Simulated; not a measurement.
Cell and atoms of amorphous carbon (C100):

```yaml
crystal:
  lattice:
    - [9.66604, 0.00123, 0.07688]
    - [0.00123, 9.33520, 0.15748]
    - [0.07688, 0.15748, 9.42636]
  atoms:
    - { symbol: C, position: [0.95166, 0.67045, 0.41489] }
    - { symbol: C, position: [0.65761, 0.63200, 0.84688] }
    - { symbol: C, position: [0.53303, 0.53371, 0.33030] }
    - { symbol: C, position: [0.10733, 0.94616, 0.87927] }
    - { symbol: C, position: [0.19337, 0.80866, 0.03966] }
    - { symbol: C, position: [0.60456, 0.92657, 0.27884] }
    - { symbol: C, position: [0.14085, 0.54551, 0.20975] }
    - { symbol: C, position: [0.87847, 0.38259, 0.64453] }
    - { symbol: C, position: [0.57716, 0.66838, 0.37789] }
    - { symbol: C, position: [0.04540, 0.18480, 0.94904] }
    - { symbol: C, position: [0.99495, 0.27779, 0.66524] }
    - { symbol: C, position: [0.80565, 0.87312, 0.86284] }
    - { symbol: C, position: [0.47125, 0.95130, 0.70619] }
    - { symbol: C, position: [0.47748, 0.44178, 0.90137] }
    - { symbol: C, position: [0.95139, 0.16846, 0.05697] }
    - { symbol: C, position: [0.37713, 0.63217, 0.62270] }
    - { symbol: C, position: [0.49062, 0.99752, 0.03793] }
    - { symbol: C, position: [0.95655, 0.64327, 0.71803] }
    - { symbol: C, position: [0.94149, 0.48695, 0.07280] }
    - { symbol: C, position: [0.82985, 0.80229, 0.07930] }
    - { symbol: C, position: [0.94871, 0.19297, 0.20687] }
    - { symbol: C, position: [0.99579, 0.55179, 0.19067] }
    - { symbol: C, position: [0.37960, 0.38423, 0.99480] }
    - { symbol: C, position: [0.03753, 0.14737, 0.43485] }
    - { symbol: C, position: [0.86142, 0.51593, 0.72526] }
    - { symbol: C, position: [0.17594, 0.10038, 0.47833] }
    - { symbol: C, position: [0.35025, 0.96620, 0.61807] }
    - { symbol: C, position: [0.29302, 0.19073, 0.26561] }
    - { symbol: C, position: [0.76249, 0.37521, 0.56889] }
    - { symbol: C, position: [0.56324, 0.58484, 0.08580] }
    - { symbol: C, position: [0.99103, 0.66373, 0.87395] }
    - { symbol: C, position: [0.86104, 0.75215, 0.50148] }
    - { symbol: C, position: [0.30819, 0.71503, 0.51964] }
    - { symbol: C, position: [0.32903, 0.86423, 0.50446] }
    - { symbol: C, position: [0.59648, 0.71639, 0.51822] }
    - { symbol: C, position: [0.96986, 0.12704, 0.71283] }
    - { symbol: C, position: [0.21045, 0.66734, 0.27004] }
    - { symbol: C, position: [0.26097, 0.09188, 0.60468] }
    - { symbol: C, position: [0.53313, 0.09015, 0.71926] }
    - { symbol: C, position: [0.23112, 0.93853, 0.96548] }
    - { symbol: C, position: [0.73285, 0.33473, 0.98492] }
    - { symbol: C, position: [0.64064, 0.02709, 0.37718] }
    - { symbol: C, position: [0.71476, 0.57639, 0.12139] }
    - { symbol: C, position: [0.29066, 0.27330, 0.94029] }
    - { symbol: C, position: [0.36102, 0.87143, 0.23110] }
    - { symbol: C, position: [0.66528, 0.78960, 0.82427] }
    - { symbol: C, position: [0.54590, 0.57037, 0.93578] }
    - { symbol: C, position: [0.73997, 0.51984, 0.80074] }
    - { symbol: C, position: [0.08009, 0.61748, 0.48784] }
    - { symbol: C, position: [0.21097, 0.65422, 0.41830] }
    - { symbol: C, position: [0.56262, 0.40795, 0.40256] }
    - { symbol: C, position: [0.32601, 0.93170, 0.37020] }
    - { symbol: C, position: [0.90149, 0.76495, 0.94624] }
    - { symbol: C, position: [0.80721, 0.08199, 0.08230] }
    - { symbol: C, position: [0.16560, 0.47811, 0.70732] }
    - { symbol: C, position: [0.89321, 0.03432, 0.63108] }
    - { symbol: C, position: [0.79296, 0.46142, 0.07010] }
    - { symbol: C, position: [0.27104, 0.07083, 0.36119] }
    - { symbol: C, position: [0.52035, 0.27111, 0.35169] }
    - { symbol: C, position: [0.90275, 0.07616, 0.48084] }
    - { symbol: C, position: [0.02111, 0.51953, 0.93903] }
    - { symbol: C, position: [0.41782, 0.27196, 0.24528] }
    - { symbol: C, position: [0.07573, 0.58919, 0.63284] }
    - { symbol: C, position: [0.52416, 0.32644, 0.64081] }
    - { symbol: C, position: [0.48657, 0.92878, 0.17618] }
    - { symbol: C, position: [0.06443, 0.79727, 0.93316] }
    - { symbol: C, position: [0.54490, 0.82300, 0.74209] }
    - { symbol: C, position: [0.36677, 0.15460, 0.90131] }
    - { symbol: C, position: [0.58193, 0.11334, 0.98138] }
    - { symbol: C, position: [0.17781, 0.28296, 0.24731] }
    - { symbol: C, position: [0.11953, 0.44262, 0.87464] }
    - { symbol: C, position: [0.04714, 0.22811, 0.30324] }
    - { symbol: C, position: [0.85881, 0.90137, 0.70892] }
    - { symbol: C, position: [0.03912, 0.07662, 0.83658] }
    - { symbol: C, position: [0.31867, 0.49304, 0.66500] }
    - { symbol: C, position: [0.54816, 0.17270, 0.59373] }
    - { symbol: C, position: [0.89032, 0.77149, 0.64568] }
    - { symbol: C, position: [0.55193, 0.33019, 0.80299] }
    - { symbol: C, position: [0.13146, 0.32495, 0.66492] }
    - { symbol: C, position: [0.83830, 0.10135, 0.23951] }
    - { symbol: C, position: [0.25555, 0.77753, 0.17146] }
    - { symbol: C, position: [0.21847, 0.42116, 0.19919] }
    - { symbol: C, position: [0.37347, 0.41260, 0.15798] }
    - { symbol: C, position: [0.91193, 0.63846, 0.27905] }
    - { symbol: C, position: [0.35610, 0.01532, 0.96355] }
    - { symbol: C, position: [0.69063, 0.37651, 0.85263] }
    - { symbol: C, position: [0.78482, 0.70239, 0.20099] }
    - { symbol: C, position: [0.72526, 0.77524, 0.45707] }
    - { symbol: C, position: [0.37021, 0.35664, 0.63898] }
    - { symbol: C, position: [0.67874, 0.77595, 0.30422] }
    - { symbol: C, position: [0.15038, 0.29893, 0.93484] }
    - { symbol: C, position: [0.62982, 0.40012, 0.54127] }
    - { symbol: C, position: [0.51553, 0.70247, 0.64346] }
    - { symbol: C, position: [0.79709, 0.05726, 0.37699] }
    - { symbol: C, position: [0.56087, 0.14759, 0.44296] }
    - { symbol: C, position: [0.79931, 0.93666, 0.02136] }
    - { symbol: C, position: [0.69776, 0.18262, 0.02874] }
    - { symbol: C, position: [0.51267, 0.17828, 0.85273] }
    - { symbol: C, position: [0.47776, 0.52571, 0.18828] }
    - { symbol: C, position: [0.25991, 0.24683, 0.64610] }
```

Method: PBE-D3(BJ), scalar-relativistic without spin-orbit coupling (plane waves to 420 eV, PAW). Neutral PBE cell, which sets pressure and energy (the geometry was relaxed on one k-point): sampling: a 2×2×2 Γ-centred mesh; Fermi-Dirac width 0.05 eV; no spin polarisation.

A CHGNet melt-quench gave the starting glass, which DFT then relaxed. The hot cell started wider than the set density and was brought back towards it in steps. It is the lowest in DFT energy of 2 quenches. It is a model cell: composition and starting density were chosen by hand, and all elements were melted together. The geometry includes D3(BJ) dispersion. A short ab initio anneal came between quench and relaxation. Its density started from a set value of 2.30 and ended at 2.35 g/cm³. Cooling (nominally 820 K/ps over its main leg) ran many orders faster than in experiment, which tends to leave more defects and strain. Values belong to this one cell and scatter from quench to quench. Volume and shape were free in the relaxation.

Question: Give the pressure, the energy against reference phases and the spacing of the highest filled and lowest empty levels.

Answer: 
| Property | Result |
|---|---|
| Pressure on a 2×2×2 Γ-centred mesh | 0.03 GPa |
| Largest force and stress component on that mesh (the relaxation ran on one k-point at (1/4, 1/4, 1/4)) | 0.21 eV/Å and 0.2 GPa |
| Energy relative to graphite (lowest mix at this level among the phases computed, not always the ambient ones) | 0.738 eV/atom |
| Gap on a 2×2×2 Γ-centred mesh (PBE) | none: the highest filled and lowest empty bands, by band count, overlap by 0.12 eV |

Question: At PBE and the zone centre, how localised are the states just below and above the Fermi level (participation number: the atoms over which a state spreads)?

Answer: The highest filled state is spread over 40.9 atoms' worth, largest on C2, with weights by element (charge in smoothed Voronoi cells) C 1.00. The lowest empty state is spread over 30.9 atoms' worth, largest on C47, with weights by element (charge in smoothed Voronoi cells) C 1.00.

The levels at the Fermi energy are partly filled. A closed spacing in one fast-quenched cell at PBE doesn't show the material to be a metal.

Neighbours within C-C 1.76 Å count as bonded.

A PBE run started with 1 μB on atoms that lack a bond or may hold spare charge lost its moments; other starts weren't tried.
